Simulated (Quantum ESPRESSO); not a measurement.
Worked example: self-consistent single point of the (001) slab of NaF (cut from a parent of space group no. 225; 8 atoms in the cell) in Quantum ESPRESSO.

Method of the run: PBE, GBRV 1.5 ultrasoft (PBE) pseudopotentials (plane waves; Quantum ESPRESSO).

The change in words: vacuum of 6 angstrom (first run: 14 Å); tstress: true → default; tefield: default → true; dipfield: default → true; edir: default → 3; emaxpos: default → 0.97; eopreg: default → 0.05; and 1 further keys. Reference geometry:
```
NaF
1.0
    3.28373     0.00000     0.00000
   -3.28373     3.28373     0.00000
    0.00000     0.00000    20.96580
F Na
4 4
Direct
  0.00000   0.50000   0.44463
  0.00000   0.00000   0.33388
  0.00000   0.50000   0.66612
  0.00000   0.00000   0.55537
  0.00000   0.00000   0.44463
  0.00000   0.50000   0.33388
  0.00000   0.00000   0.66612
  0.00000   0.50000   0.55537
```

Reference input (self-consistent single point, DFT, PBE, plane waves, GBRV 1.5 ultrasoft (PBE) pseudopotentials): ecutwfc = 40 Ry; ecutrho = 200 Ry; occupations = smearing; smearing = fermi-dirac; degauss = 0.000734986 Ry; mixing_mode = local-TF; potentials = {F: f_pbe_v1.4.uspp.F.UPF, Na: na_pbe_v1.5.uspp.F.UPF}; K_POINTS = automatic 5 5 1 0 0 0; conv_thr = 1e-10 Ry; mixing_beta = 0.3. This run's input differs from it in these lines:

```diff
@@ -6,3 +6,4 @@
    tprnfor = .true.
-   tstress = .true.
+   tefield = .true.
+   dipfield = .true.
 /
@@ -18,2 +19,6 @@
    degauss = 0.000734986
+   edir = 3
+   emaxpos = 0.970
+   eopreg = 0.05
+   eamp = 0.0
 /
@@ -28,10 +33,10 @@
 ATOMIC_POSITIONS {crystal}
-F     0.000000000    0.500000000    0.444627000
-F     0.000000000    0.000000000    0.333877000
-F     0.000000000    0.500000000    0.666123000
-F     0.000000000    0.000000000    0.555373000
-Na    0.000000000    0.000000000    0.444627000
-Na    0.000000000    0.500000000    0.333877000
-Na    0.000000000    0.000000000    0.666123000
-Na    0.000000000    0.500000000    0.555373000
+F     0.000000000    0.500000000    0.410461500
+F     0.000000000    0.000000000    0.231378000
+F     0.000000000    0.500000000    0.768622000
+F     0.000000000    0.000000000    0.589538500
+Na    0.000000000    0.000000000    0.410461500
+Na    0.000000000    0.500000000    0.231378000
+Na    0.000000000    0.000000000    0.768622000
+Na    0.000000000    0.500000000    0.589538500
 K_POINTS {automatic}
@@ -41,3 +46,3 @@
   -1.000000000     1.000000000     0.000000000
-   0.000000000     0.000000000     6.384760178
+   0.000000000     0.000000000     3.948503621
```

Output, abridged:

```
     Self-consistent Calculation

     iteration #  1     ecut=    40.00 Ry     beta= 0.30

---- Real-time Memory Report at c_bands before calling an iterative solver
           125 MiB given to the printing process from OS
            67 MiB allocation reported by mallinfo(arena+hblkhd)
------------------

     Adding external electric field

     Computed dipole along edir(3) :
        Elec. dipole          0.1033 Ry au,          0.2626 Debye
        Ion. dipole           0.1044 Ry au,          0.2654 Debye
        Dipole                0.0828 Ry au,          0.2105 Debye
        Dipole field          0.0011 Ry au,

   [... lines left out ...]

---- Real-time Memory Report at c_bands before calling an iterative solver
           208 MiB given to the printing process from OS
           116 MiB allocation reported by mallinfo(arena+hblkhd)
------------------

     Adding external electric field

     Computed dipole along edir(3) :
        Elec. dipole          0.1044 Ry au,          0.2654 Debye
        Ion. dipole           0.1044 Ry au,          0.2654 Debye
        Dipole                0.0022 Ry au,          0.0056 Debye
        Dipole field          0.0000 Ry au,

        Potential amp.       -0.0014 Ry
        Total length         23.2767 bohr
     End of self-consistent calculation

     the Fermi energy is     0.8018 ev

!    total energy              =    -576.78199938 Ry
     estimated scf accuracy    <          4.0E-11 Ry
     smearing contrib. (-TS)   =       0.00000000 Ry
     internal energy E=F+TS    =    -576.78199938 Ry

     electric field correction =       0.00000006 Ry

     convergence has been achieved in  28 iterations

     Forces acting on atoms (cartesian axes, Ry/au):

     atom    1 type  1   force =    -0.00000000    0.00000000   -0.00055498
     atom    2 type  1   force =     0.00000000    0.00000000   -0.00570933
     atom    3 type  1   force =    -0.00000000   -0.00000000    0.00580528
     atom    4 type  1   force =     0.00000000   -0.00000000    0.00065014
     atom    5 type  2   force =    -0.00000000   -0.00000000   -0.00013927
     atom    6 type  2   force =    -0.00000000    0.00000000    0.00017242
     atom    7 type  2   force =    -0.00000000   -0.00000000   -0.00026769
     atom    8 type  2   force =     0.00000000    0.00000000    0.00004344

     Total force =     0.008195     Total SCF correction =     0.000026

   JOB DONE.
```

The run converged in 28 iterations. Against the reference run the free energy hardly moves (within 1 meV/atom), the largest force stays at 0.149 eV/Å and the gap on the mesh goes from 5.578 to 5.222 eV.

The starting cell has typed, rounded lattice constants, without a prior relaxation at this level. The slab is cut from that crystal, and its faces are unrelaxed. Its lattice was rescaled by up to half a per cent. Spin polarisation is off, though cut faces can carry moments; a gap of a slab can lie between surface states.

Cost on one core of a shared machine: roughly 2 min.
